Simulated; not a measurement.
Surface dipole of C on the unreconstructed (0001) surface of hcp Co, ferromagnetic against coverage, at the site 'hollow Co-Co-Co over Co at depth 2.0 Å', the lowest in the largest cell among the sites where it stayed whole and in place in three cells or more (slabs this thin don't tell apart sites within some 0.05 eV). Each cell holds one C; the change of the work function counts from the clean slab in the same cell, the adsorption energy from an atom of graphite (no zero-point or thermal terms).

Level of theory: PBE (plane waves to 420 eV, PAW).

Slabs of 4 planes (6.0 Å), the lower half held, dipole-corrected, Fermi-Dirac smearing 0.1 eV, no spin-orbit coupling.

```json
[
 {"area an adsorbate A (Å²)": "48.4", "k-mesh": "5x5", "Δφ (eV)": "0.20", "E_ads (eV)": "0.96", "height (Å)": "0.99", "moment of the cell (μB)": "58.65"},
 {"area an adsorbate A (Å²)": "21.5", "k-mesh": "7x7", "Δφ (eV)": "0.52", "E_ads (eV)": "0.95", "height (Å)": "0.97", "moment of the cell (μB)": "24.79"},
 {"area an adsorbate A (Å²)": "5.4", "k-mesh": "14x14", "Δφ (eV)": "0.41", "E_ads (eV)": "2.33", "height (Å)": "1.03", "moment of the cell (μB)": "5.36"}
]
```

Problem. Work out the dipole that each adsorbate adds along the outward normal, from the Helmholtz relation, and say how it changes with coverage.

Solution. A sheet of dipoles p at n = 1/A per area shifts the vacuum level, Δφ = −e n p/ε₀, so p = −ε₀ A Δφ/e with ε₀ = 0.005526 e/(V·Å) and 1 e·Å = 4.803 D. A = 48.4 Å²: p = -0.053 e·Å = -0.26 D. A = 21.5 Å²: p = -0.062 e·Å = -0.30 D. A = 5.4 Å²: p = -0.012 e·Å = -0.06 D. The dipole points into the surface at the lowest coverage (positive end inward, raising the work function) and doesn't change steadily: it is slightly larger at the middle coverage (0.30 against 0.26 D), then falls to 23 % of its first size in the densest layer.

Depolarisation. In Topping's model the dipoles weaken each other as p = p₀/(1 + κ α n^(3/2)), with κ near 9 for a square net and 11 × (√3/2)^(3/2) ≈ 8.9 for a triangular one, so 1/p is a line in n^(3/2). The least-squares line through the cells n × n (rows such as 2 × 1 have another κ) gives p₀ = -0.40 D and α = 8.1 Å³ (κ = 9); it meets the rows only within 28 %, with 3 points for two parameters. The model lets the dipole only shrink with coverage, so it misses the slight growth from the first row to the second, and the fall rests on the densest layer alone. There the top Co atom's moment is down to 0.32 μB, so the bonding changes too, and α is a fit parameter here, not a measure of the adsorbate's polarisability.

Binding. From the thinnest to the densest layer E_ads moves by 1.38 eV: binding is weaker in the densest layer. The slabs are thin and the meshes differ from cell to cell, which leaves some hundredths of an eV open.
